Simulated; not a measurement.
**Effect of K on a Nb site (antisite) on KNbO3**

Base system: a 20-atom supercell of KNbO₃ (space group P4mm, No. 99; a = 3.969 Å, c = 4.067 Å) at its relaxed geometry.

It is then changed as follows: a neutral K on a Nb site (antisite), atoms relaxed at fixed cell, starting from a slightly rattled geometry.

Level of theory: PBEsol (PAW; 420 eV plane waves; without spin-orbit coupling). Settings: 4×4×4 k-points, 0.01 eV Fermi–Dirac smearing.

```json
[
 {"quantity": "pressure", "base": "0.0 GPa", "changed": "11.9 GPa", "shift": "+11.9 GPa"},
 {"quantity": "gap of the supercell", "base": "1.57 eV", "changed": "0.21 eV", "shift": "-1.36 eV"},
 {"quantity": "total moment of the cell", "base": "–", "changed": "4.0 μB", "shift": "–"},
 {"quantity": "largest displacement of a host atom from its site in the perfect cell", "base": "–", "changed": "1.02 Å", "shift": "–"},
 {"quantity": "shift of the substituted atom off its lattice site", "base": "–", "changed": "0.46 Å", "shift": "–"}
]
```

Other magnetic orders, which the real material may have, were not ruled out. The cell is small, so the values are those of an ordered compound at a high defect concentration; dilute-limit values will differ. The defect cell is spin-polarised and ends with 4.0 μB. This is not the structure that KNbO3 has at room temperature and ambient pressure.
